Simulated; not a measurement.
Start of a relaxation of C/BN (001) superlattice on C, mixed-cation interfaces in a c2x2 pattern:

```
CELL_PARAMETERS angstrom
      5.05093     0.00000     0.00000
      0.00000     5.05093     0.00000
      0.00000     0.00000    21.73543
ATOMIC_POSITIONS crystal
  B  0.00000 0.00000 0.00000
  C  0.00000 0.50000 0.00000
  C  0.50000 0.00000 0.00000
  B  0.50000 0.50000 0.00000
  C  0.25000 0.00000 0.04108
  C  0.25000 0.50000 0.04108
  C  0.75000 0.00000 0.04108
  C  0.75000 0.50000 0.04108
  C  0.25000 0.25000 0.08216
  C  0.25000 0.75000 0.08216
  C  0.75000 0.25000 0.08216
  C  0.75000 0.75000 0.08216
  C  0.00000 0.25000 0.12324
  C  0.00000 0.75000 0.12324
  C  0.50000 0.25000 0.12324
  C  0.50000 0.75000 0.12324
  C  0.00000 0.00000 0.16432
  C  0.00000 0.50000 0.16432
  C  0.50000 0.00000 0.16432
  C  0.50000 0.50000 0.16432
  C  0.25000 0.00000 0.20540
  C  0.25000 0.50000 0.20540
  C  0.75000 0.00000 0.20540
  C  0.75000 0.50000 0.20540
  C  0.25000 0.25000 0.24648
  C  0.25000 0.75000 0.24648
  C  0.75000 0.25000 0.24648
  C  0.75000 0.75000 0.24648
  C  0.00000 0.25000 0.28756
  C  0.00000 0.75000 0.28756
  C  0.50000 0.25000 0.28756
  C  0.50000 0.75000 0.28756
  C  0.00000 0.00000 0.32864
  C  0.00000 0.50000 0.32864
  C  0.50000 0.00000 0.32864
  C  0.50000 0.50000 0.32864
  C  0.25000 0.00000 0.36972
  C  0.25000 0.50000 0.36972
  C  0.75000 0.00000 0.36972
  C  0.75000 0.50000 0.36972
  C  0.25000 0.25000 0.41080
  C  0.25000 0.75000 0.41080
  C  0.75000 0.25000 0.41080
  C  0.75000 0.75000 0.41080
  C  0.00000 0.25000 0.45188
  C  0.00000 0.75000 0.45188
  C  0.50000 0.25000 0.45188
  C  0.50000 0.75000 0.45188
  B  0.00000 0.00000 0.49296
  C  0.00000 0.50000 0.49296
  C  0.50000 0.00000 0.49296
  B  0.50000 0.50000 0.49296
  N  0.25000 0.00000 0.53521
  N  0.25000 0.50000 0.53521
  N  0.75000 0.00000 0.53521
  N  0.75000 0.50000 0.53521
  B  0.25000 0.25000 0.57746
  B  0.25000 0.75000 0.57746
  B  0.75000 0.25000 0.57746
  B  0.75000 0.75000 0.57746
  N  0.00000 0.25000 0.61972
  N  0.00000 0.75000 0.61972
  N  0.50000 0.25000 0.61972
  N  0.50000 0.75000 0.61972
  B  0.00000 0.00000 0.66197
  B  0.00000 0.50000 0.66197
  B  0.50000 0.00000 0.66197
  B  0.50000 0.50000 0.66197
  N  0.25000 0.00000 0.70423
  N  0.25000 0.50000 0.70423
  N  0.75000 0.00000 0.70423
  N  0.75000 0.50000 0.70423
  B  0.25000 0.25000 0.74648
  B  0.25000 0.75000 0.74648
  B  0.75000 0.25000 0.74648
  B  0.75000 0.75000 0.74648
  N  0.00000 0.25000 0.78873
  N  0.00000 0.75000 0.78873
  N  0.50000 0.25000 0.78873
  N  0.50000 0.75000 0.78873
  B  0.00000 0.00000 0.83099
  B  0.00000 0.50000 0.83099
  B  0.50000 0.00000 0.83099
  B  0.50000 0.50000 0.83099
  N  0.25000 0.00000 0.87324
  N  0.25000 0.50000 0.87324
  N  0.75000 0.00000 0.87324
  N  0.75000 0.50000 0.87324
  B  0.25000 0.25000 0.91549
  B  0.25000 0.75000 0.91549
  B  0.75000 0.25000 0.91549
  B  0.75000 0.75000 0.91549
  N  0.00000 0.25000 0.95775
  N  0.00000 0.75000 0.95775
  N  0.50000 0.25000 0.95775
  N  0.50000 0.75000 0.95775
```

All values below come from PBE (plane waves to 420 eV, PAW). Scalar-relativistic, without spin–orbit coupling. Its k-point mesh 5×5×1, Fermi–Dirac width 0.01 eV.

Held fixed: cell quantities a, b, angles; free forces relaxed under 0.025 eV/Å.

### Question
What does it relax into, and how much energy is released?

### Answer
The energy falls by 0.384 eV, and the end has space group P-42m, which the start had and the run cannot lower.

```
CELL_PARAMETERS angstrom
      5.05093     0.00000     0.00000
      0.00000     5.05093     0.00000
      0.00000     0.00000    21.66274
ATOMIC_POSITIONS crystal
  B  0.00000 0.00000 0.99884
  C  0.00000 0.50000 0.99948
  C  0.50000 0.00000 0.99948
  B  0.50000 0.50000 0.99884
  C  0.25435 0.00000 0.04033
  C  0.24565 0.50000 0.04033
  C  0.74565 0.00000 0.04033
  C  0.75435 0.50000 0.04033
  C  0.25000 0.25000 0.08159
  C  0.25000 0.75000 0.08159
  C  0.75000 0.25000 0.08159
  C  0.75000 0.75000 0.08159
  C  0.00000 0.24808 0.12283
  C  0.00000 0.75192 0.12283
  C  0.50000 0.25192 0.12283
  C  0.50000 0.74808 0.12283
  C  0.00000 0.00000 0.16422
  C  0.00000 0.50000 0.16385
  C  0.50000 0.00000 0.16385
  C  0.50000 0.50000 0.16422
  C  0.25011 0.00000 0.20526
  C  0.24989 0.50000 0.20526
  C  0.74989 0.00000 0.20526
  C  0.75011 0.50000 0.20526
  C  0.25000 0.25000 0.24648
  C  0.25000 0.75000 0.24648
  C  0.75000 0.25000 0.24648
  C  0.75000 0.75000 0.24648
  C  0.00000 0.25011 0.28770
  C  0.00000 0.74989 0.28770
  C  0.50000 0.24989 0.28770
  C  0.50000 0.75011 0.28770
  C  0.00000 0.00000 0.32874
  C  0.00000 0.50000 0.32910
  C  0.50000 0.00000 0.32910
  C  0.50000 0.50000 0.32874
  C  0.24808 0.00000 0.37013
  C  0.25192 0.50000 0.37013
  C  0.75192 0.00000 0.37013
  C  0.74808 0.50000 0.37013
  C  0.25000 0.25000 0.41137
  C  0.25000 0.75000 0.41137
  C  0.75000 0.25000 0.41137
  C  0.75000 0.75000 0.41137
  C  0.00000 0.25435 0.45263
  C  0.00000 0.74565 0.45263
  C  0.50000 0.24565 0.45263
  C  0.50000 0.75435 0.45263
  B  0.00000 0.00000 0.49412
  C  0.00000 0.50000 0.49348
  C  0.50000 0.00000 0.49348
  B  0.50000 0.50000 0.49412
  N  0.25703 0.00000 0.53644
  N  0.24297 0.50000 0.53644
  N  0.74297 0.00000 0.53644
  N  0.75703 0.50000 0.53644
  B  0.25000 0.25000 0.57806
  B  0.25000 0.75000 0.57806
  B  0.75000 0.25000 0.57806
  B  0.75000 0.75000 0.57806
  N  0.00000 0.24777 0.62018
  N  0.00000 0.75223 0.62018
  N  0.50000 0.25223 0.62018
  N  0.50000 0.74777 0.62018
  B  0.00000 0.00000 0.66246
  B  0.00000 0.50000 0.66210
  B  0.50000 0.00000 0.66210
  B  0.50000 0.50000 0.66246
  N  0.25018 0.00000 0.70438
  N  0.24982 0.50000 0.70438
  N  0.74982 0.00000 0.70438
  N  0.75018 0.50000 0.70438
  B  0.25000 0.25000 0.74648
  B  0.25000 0.75000 0.74648
  B  0.75000 0.25000 0.74648
  B  0.75000 0.75000 0.74648
  N  0.00000 0.25018 0.78858
  N  0.00000 0.74982 0.78858
  N  0.50000 0.24982 0.78858
  N  0.50000 0.75018 0.78858
  B  0.00000 0.00000 0.83050
  B  0.00000 0.50000 0.83085
  B  0.50000 0.00000 0.83085
  B  0.50000 0.50000 0.83050
  N  0.24777 0.00000 0.87277
  N  0.25223 0.50000 0.87277
  N  0.75223 0.00000 0.87277
  N  0.74777 0.50000 0.87277
  B  0.25000 0.25000 0.91490
  B  0.25000 0.75000 0.91490
  B  0.75000 0.25000 0.91490
  B  0.75000 0.75000 0.91490
  N  0.00000 0.25703 0.95652
  N  0.00000 0.74297 0.95652
  N  0.50000 0.24297 0.95652
  N  0.50000 0.75703 0.95652
```
